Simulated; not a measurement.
Consider PtGe (space group Pnma, No. 62; a = 5.819 Å, b = 3.757 Å, c = 6.175 Å). Axes: x, y, z lie along a, b, c of the conventional cell.

Level of theory: PBE (PAW; 420 eV plane waves; no spin-orbit coupling).

Strains are applied to the cell and any free atomic positions relax.

One change was made to it. Results:

The shortest interatomic distance decreases by 0.013 bohr, from 4.740 bohr to 4.727 bohr; the energy stays essentially unchanged; the band gap stays zero.

### Question
Which of these changes matches the shifts?
(A) tensor shear ε_xz = +0.36 %
(B) uniaxial strain ε_yy = +5.00 %
(C) tensor shear ε_yz = +1.39 %

### Answer
A, tensor shear ε_xz = +0.36 %. For comparison, the energy relative to the base in the other runs: tensor shear ε_yz = +1.39 % gives +2.7 meV/atom; uniaxial strain ε_yy = +5.00 % gives +24 meV/atom.

Without a gap, meshes like the base's 8×12×8 leave anisotropic stresses uncertain by several tenths of a GPa, and small strain energies with them. No phonon test of stability was made. All final runs are without spin polarisation.
